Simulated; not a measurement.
## Be2C: pressure series

The parent structure is Be2C (space group Fm-3m, No. 225; a = 4.328 Å).

Cell and atoms are relaxed at each pressure.

Level of theory: PBE, scalar-relativistic without spin-orbit coupling.

```csv
variant,smallest direct gap,volume per atom
base,4.14 eV,6.76 Å³
pressure −2 GPa,4.12 eV,6.83 Å³
pressure −1 GPa,4.13 eV,6.79 Å³
pressure 0.3 GPa,4.14 eV,6.75 Å³
pressure 0.7 GPa,4.14 eV,6.73 Å³
pressure 1.5 GPa,4.15 eV,6.71 Å³
pressure 3 GPa,4.16 eV,6.66 Å³
pressure 5 GPa,4.18 eV,6.60 Å³
pressure 7.5 GPa,4.20 eV,6.53 Å³
pressure 10 GPa,4.22 eV,6.46 Å³
```

Load acts through the strain it causes; cell and atoms are relaxed under it. Stability against distortions was not tested. Competing high-pressure phases were not computed.
